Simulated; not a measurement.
Start of a relaxation of (Ga,In)(As,Sb) alloy cell Ga8In8As9Sb7 (zinc blende start), prepared with a machine-learned potential:

```yaml
crystal:
  lattice:
    - [-6.17150, 6.17192, 6.17159]
    - [6.17361, -6.17028, 6.17206]
    - [6.17201, 6.17079, -6.16995]
  atoms:
    - { symbol: In, position: [0.00183, 0.23828, 0.73604] }
    - { symbol: In, position: [0.01998, 0.49867, 0.49416] }
    - { symbol: Ga, position: [0.00500, 0.74006, 0.25119] }
    - { symbol: In, position: [0.25023, 0.99782, 0.75659] }
    - { symbol: Ga, position: [0.99945, 0.01688, 0.00984] }
    - { symbol: Ga, position: [0.22997, 0.23792, 0.47499] }
    - { symbol: Ga, position: [0.24460, 0.49725, 0.25978] }
    - { symbol: In, position: [0.50717, 0.77719, 0.75587] }
    - { symbol: Ga, position: [0.26611, 0.76552, 0.00934] }
    - { symbol: Ga, position: [0.49371, 0.98474, 0.48167] }
    - { symbol: In, position: [0.47388, 0.22458, 0.23265] }
    - { symbol: In, position: [0.75757, 0.50249, 0.76000] }
    - { symbol: In, position: [0.49974, 0.48789, 0.00568] }
    - { symbol: In, position: [0.74611, 0.76919, 0.51294] }
    - { symbol: Ga, position: [0.74820, 0.01269, 0.24508] }
    - { symbol: Ga, position: [0.75888, 0.24942, 0.01733] }
    - { symbol: Sb, position: [0.24529, 0.51089, 0.01488] }
    - { symbol: As, position: [0.25175, 0.74988, 0.76206] }
    - { symbol: Sb, position: [0.25173, 0.99966, 0.49209] }
    - { symbol: As, position: [0.51331, 0.24110, 0.00248] }
    - { symbol: As, position: [0.23701, 0.25360, 0.24485] }
    - { symbol: Sb, position: [0.47736, 0.49142, 0.73163] }
    - { symbol: As, position: [0.47956, 0.74418, 0.48632] }
    - { symbol: As, position: [0.76278, 0.01432, 0.01476] }
    - { symbol: As, position: [0.50763, 0.99318, 0.25016] }
    - { symbol: Sb, position: [0.73676, 0.22660, 0.75057] }
    - { symbol: Sb, position: [0.74939, 0.49501, 0.48750] }
    - { symbol: Sb, position: [0.02073, 0.77558, 0.01739] }
    - { symbol: Sb, position: [0.76420, 0.76955, 0.25266] }
    - { symbol: As, position: [0.00506, 0.00310, 0.77036] }
    - { symbol: As, position: [0.99422, 0.23616, 0.48140] }
    - { symbol: As, position: [0.00076, 0.49519, 0.23777] }
```

These are PBE (plane waves to 420 eV, PAW) values and carry that method's errors. Spin–orbit coupling is left out. Its k-point mesh 3×3×3, Fermi–Dirac width 0.01 eV.

Held fixed: nothing of the cell; free forces relaxed under 0.03 eV/Å.

Question: What does it relax into, and how much energy is released?

Answer: The energy falls by 0.161 eV, and the end has space group P1.

```yaml
crystal:
  lattice:
    - [-6.16241, 6.16508, 6.15498]
    - [6.17599, -6.16322, 6.16670]
    - [6.16412, 6.16493, -6.15312]
  atoms:
    - { symbol: In, position: [0.00122, 0.24035, 0.73910] }
    - { symbol: In, position: [0.01532, 0.50013, 0.50037] }
    - { symbol: Ga, position: [0.00648, 0.73957, 0.24896] }
    - { symbol: In, position: [0.25116, 0.99895, 0.75933] }
    - { symbol: Ga, position: [0.00010, 0.02010, 0.01135] }
    - { symbol: Ga, position: [0.22838, 0.23743, 0.47235] }
    - { symbol: Ga, position: [0.24285, 0.50035, 0.25674] }
    - { symbol: In, position: [0.50513, 0.77101, 0.75650] }
    - { symbol: Ga, position: [0.26748, 0.76461, 0.00935] }
    - { symbol: Ga, position: [0.49158, 0.98196, 0.47835] }
    - { symbol: In, position: [0.48254, 0.23393, 0.24071] }
    - { symbol: In, position: [0.75183, 0.49754, 0.75543] }
    - { symbol: In, position: [0.50308, 0.48813, 0.00245] }
    - { symbol: In, position: [0.74677, 0.76634, 0.51197] }
    - { symbol: Ga, position: [0.75318, 0.01008, 0.24525] }
    - { symbol: Ga, position: [0.75650, 0.24961, 0.01375] }
    - { symbol: Sb, position: [0.25006, 0.50910, 0.01176] }
    - { symbol: As, position: [0.25386, 0.75272, 0.76521] }
    - { symbol: Sb, position: [0.24927, 0.99710, 0.48913] }
    - { symbol: As, position: [0.51304, 0.24255, 0.00445] }
    - { symbol: As, position: [0.23597, 0.25488, 0.24536] }
    - { symbol: Sb, position: [0.47727, 0.48780, 0.72988] }
    - { symbol: As, position: [0.48067, 0.74772, 0.48863] }
    - { symbol: As, position: [0.76153, 0.01669, 0.01371] }
    - { symbol: As, position: [0.50734, 0.99263, 0.24839] }
    - { symbol: Sb, position: [0.73503, 0.22557, 0.74568] }
    - { symbol: Sb, position: [0.74950, 0.49895, 0.49467] }
    - { symbol: Sb, position: [0.01686, 0.77074, 0.01352] }
    - { symbol: Sb, position: [0.76573, 0.76485, 0.25225] }
    - { symbol: As, position: [0.00347, 0.00406, 0.77052] }
    - { symbol: As, position: [0.99631, 0.23675, 0.48274] }
    - { symbol: As, position: [0.00048, 0.49781, 0.24212] }
```
